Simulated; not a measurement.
Consider this model of amorphous Si₂₀B₁₀N₃₀Hf.

```
CELL_PARAMETERS angstrom
      9.15174     0.00000     0.00000
      0.00000     9.15174     0.00000
      0.00000     0.00000     9.15174
ATOMIC_POSITIONS crystal
  Si 0.93485 0.49864 0.94832
  Si 0.23206 0.05532 0.70415
  Si 0.42652 0.50046 0.27597
  Si 0.87186 0.48396 0.59817
  Si 0.73923 0.02474 0.27735
  Si 0.67990 0.55388 0.07143
  Si 0.59491 0.29167 0.26054
  Si 0.09170 0.28068 0.93056
  Si 0.54740 0.71009 0.91038
  Si 0.46100 0.98710 0.57119
  Si 0.76852 0.80183 0.04607
  Si 0.06705 0.50875 0.34510
  Si 0.95589 0.07966 0.01006
  Si 0.19009 0.30138 0.21914
  Si 0.28192 0.97891 0.13733
  Si 0.75269 0.68130 0.76602
  Si 0.74553 0.20801 0.52284
  Si 0.16198 0.05425 0.35809
  Si 0.21512 0.73294 0.87914
  Si 0.53708 0.65297 0.52884
  B  0.96916 0.19354 0.71934
  B  0.36438 0.27645 0.96888
  B  0.49260 0.36785 0.53534
  B  0.47248 0.05464 0.12750
  B  0.48284 0.21727 0.73813
  B  0.97584 0.92521 0.77060
  B  0.63590 0.70113 0.24289
  B  0.40787 0.48865 0.76650
  B  0.06011 0.78913 0.03840
  B  0.88243 0.26713 0.25873
  N  0.90630 0.07349 0.80984
  N  0.56130 0.83439 0.56526
  N  0.76719 0.03180 0.46391
  N  0.13882 0.89656 0.76828
  N  0.71779 0.60748 0.57209
  N  0.28603 0.02579 0.50901
  N  0.94075 0.89050 0.04136
  N  0.46813 0.35171 0.38522
  N  0.75842 0.30725 0.35563
  N  0.87000 0.13110 0.17606
  N  0.42589 0.33703 0.83086
  N  0.88959 0.28708 0.61576
  N  0.58703 0.11174 0.21468
  N  0.86423 0.52720 0.77896
  N  0.42290 0.07006 0.73976
  N  0.00626 0.36234 0.24693
  N  0.38774 0.12843 0.02536
  N  0.51563 0.65494 0.33661
  N  0.72774 0.83567 0.24055
  N  0.57618 0.25023 0.60854
  N  0.44298 0.50204 0.61083
  N  0.23544 0.34320 0.03420
  N  0.36879 0.63006 0.84167
  N  0.87364 0.82104 0.71075
  N  0.05969 0.64649 0.96466
  N  0.23964 0.49117 0.28744
  N  0.13041 0.21513 0.74725
  N  0.21454 0.83156 0.04442
  N  0.97980 0.59137 0.47862
  N  0.54351 0.42486 0.13633
  Hf 0.81939 0.80943 0.50139
```

Methods: PBE, scalar-relativistic without spin-orbit coupling; r2SCAN, scalar-relativistic without spin-orbit coupling; HSE06, scalar-relativistic without spin-orbit coupling. Neutral PBE cell, which sets geometry, pressure and energy: sampling: a 2×2×2 Γ-centred mesh; Fermi-Dirac width 0.02 eV; no spin polarisation. The usual formal charges leave 24 electrons over, so the level spacing at the Fermi energy parts defect or band states and needn't be the band gap. Exact exchange is cut at the faces of this 9 Å cell, which leaves hybrid gaps a finite-size error.

It comes from a melt-quench run on a machine-learned potential (CHGNet), relaxed afterwards by DFT. N atoms were pushed apart during the dynamics, to hinder bonds among them. The hot cell started wider than the set density and was brought back towards it in steps. It is the lowest in DFT energy of 2 quenches. It is a model cell: composition and starting density were chosen by hand, and all elements were melted together. No dispersion term was used. The simulated quench is rapid and tends to freeze in more defects than a deposited or slowly cooled glass has. A cell of this size samples the disorder only roughly. The volume was free in the relaxation, at fixed shape.

**Question.** Give the pressure, the energy against reference phases and the spacing of the highest filled and lowest empty levels.

**Answer.** 
```json
{
  "Pressure on a 2×2×2 Γ-centred mesh": "-0.02 GPa",
  "Largest force and stress component on that mesh (the relaxation ran on the zone centre alone)": "0.22 eV/Å and 3.1 GPa",
  "Energy relative to beta Si3N4 + bulk hexagonal BN (AA') + silicon + HfB2 (P6/mmm) (lowest mix at this level among the phases computed, not always the ambient ones)": "0.584 eV/atom",
  "Level spacing at the Fermi energy on a 2×2×2 Γ-centred mesh (PBE)": "1.03 eV",
  "Level spacing at the Fermi energy at the zone centre (PBE)": "1.09 eV",
  "Level spacing at the Fermi energy at the zone centre (r2SCAN)": "1.30 eV",
  "Level spacing at the Fermi energy at the zone centre (HSE06)": "1.86 eV",
  "Distance between the nearest levels spread over more than a fifth of the atoms or a third of the atoms of their main element (six at least) (PBE, zone centre)": "1.09 eV"
}
```

**Question.** At PBE and the zone centre, how localised are the states just below and above the Fermi level (participation number: the atoms over which a state spreads)?

**Answer.** The highest filled state is spread over 11.3 atoms' worth, largest on Si18, with weights by element (charge in smoothed Voronoi cells) Si 0.51, N 0.32, B 0.15. The lowest empty state is spread over 21.9 atoms' worth, largest on Si10, with weights by element (charge in smoothed Voronoi cells) Si 0.54, N 0.32, B 0.09.

Bonds are counted up to Si-Si 2.60 Å, Si-B 2.28 Å, Si-N 2.12 Å, Si-Hf 2.89 Å, B-B 1.97 Å, B-N 1.74 Å, B-Hf 2.60 Å, N-N 1.70 Å, N-Hf 2.71 Å, Hf-Hf 3.34 Å. Two cations that share two anions don't count as bonded, nor two that share one unless they lie closer than Si-Si 2.38 Å, Si-B 2.09 Å, Si-Hf 2.81 Å, B-B 1.80 Å, B-Hf 2.53 Å, Hf-Hf 3.25 Å.

A PBE run started with 1 μB on atoms that lack a bond or may hold spare charge lost its moments; other starts weren't tried.
